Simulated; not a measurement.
SnO2, response to strain

Consider SnO₂ in the rutile structure (space group P4_2/mnm, No. 136; a = 4.769 Å, c = 3.212 Å). Axes: x, y, z lie along a, b, c of the conventional cell.

Strains are applied to the cell and any free atomic positions relax.

The values are results of DFT with PBEsol, PAW potentials and a 420 eV plane-wave cutoff, scalar-relativistic without spin-orbit coupling, not measurements.

```
uniaxial strain ε_zz (%)  band gap (eV)
------------------------  -------------
-3                                 1.33
-2.4                               1.25
-1.8                               1.17
-1.2                               1.08
-0.6                                  ?
0                                  0.92
```

Question: Fit E_g = E₀ + Dε (ε in %) to the rows shown and predict the withheld row.

Answer: Least squares on the printed values gives E₀ = 0.92 eV, D = -137 meV per % of strain (largest residual 0.00 eV); this predicts 1.00 eV, and the run gives 1.00 eV, in agreement.

No phonon test of stability was made.
